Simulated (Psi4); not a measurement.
Psi4 1.11, PBE0/def2-svp, scf_type pk: F[SiH2]C1=N[SiH2]C1, 12 atoms. The geometry is a generated start, not checked to be a minimum at this level.

```
Item                                             Result
-----------------------  ------------------------------
task                                             energy
method                                             pbe0
basis                                          def2-svp
memory                                             7 GB
e_convergence                                     1e-08
d_convergence                                     1e-07
guess                    auto, which took SAD (default)
diis_max_vecs                              10 (default)
scf_initial_accelerator                 adiis (default)
dft_radial_points                          75 (default)
dft_spherical_points                      302 (default)
basis functions                                     122
grid points                                      256001
```

```xyz
12

F     -2.6576     0.4973    -0.9244
Si    -2.0040     0.2598     0.5255
C     -0.2017     0.0005     0.3248
N      0.7111    -0.2256     1.2274
Si     2.0454    -0.3266     0.1154
C      0.6070    -0.0007    -0.9866
H     -2.6853    -0.9170     1.1303
H     -2.3191     1.4553     1.3538
H      2.5883    -1.7040     0.0926
H      2.9757     0.8053     0.3293
H      0.3342    -0.8021    -1.6771
H      0.6059     0.9577    -1.5111
```

The reference run uses exact four-centre integrals (scf_type = pk). Each setting ran once; only counts and results are compared.

Measured:

```
setting                                    energy against the reference
-----------------------------------------  ----------------------------
scf_type = cd, cholesky_tolerance = 1e-06               −0.021 meV/atom
scf_type = cd, cholesky_tolerance = 1e-05                −0.16 meV/atom
scf_type = cd, cholesky_tolerance = 0.001                 −5.5 meV/atom
scf_type = cd, cholesky_tolerance = 0.01                   +24 meV/atom
```

Q: How far does the result lie from the reference with scf_type = cd, cholesky_tolerance = 0.0001 (default)?

A: energy against the reference: −2.3 meV/atom. Total energies are compared; such shifts often cancel in part in energy differences.
